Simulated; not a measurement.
The parent structure is Rh in the fcc (Cu type) structure (space group Fm-3m, No. 225; relaxed with 0.1 eV smearing).

```
CELL_PARAMETERS angstrom
      0.00000     1.90077     1.90077
      1.90077     0.00000     1.90077
      1.90077     1.90077     0.00000
ATOMIC_POSITIONS crystal
  Rh 0.00000 0.00000 0.00000
```

Cartesian axes are those of the cell as printed.

Calculations: r2SCAN, spin-orbit coupling left out.

Before the change:

| Quantity | Value |
|---|---|
| Shortest interatomic distance | 268.8 pm |

One thing is altered: a pure shear with ε_yz = ε_zy = 0.0042; the atoms relax in the strained cell.

What happens to the shortest interatomic distance?

The shortest interatomic distance decreases by 1.1 pm (268.8 pm → 267.7 pm).

What does the calculation give for the energy relative to the base after the change?

The energy grows by 0.6 meV/atom.

Predict the new stress.

The stress (xx, yy, zz, yz, xz, xy; compression positive) amounts to (0.0, 0.0, 0.0, -1.6, 0.0, 0.0) GPa.

Stability against distortions was not tested. All final runs are without spin polarisation.
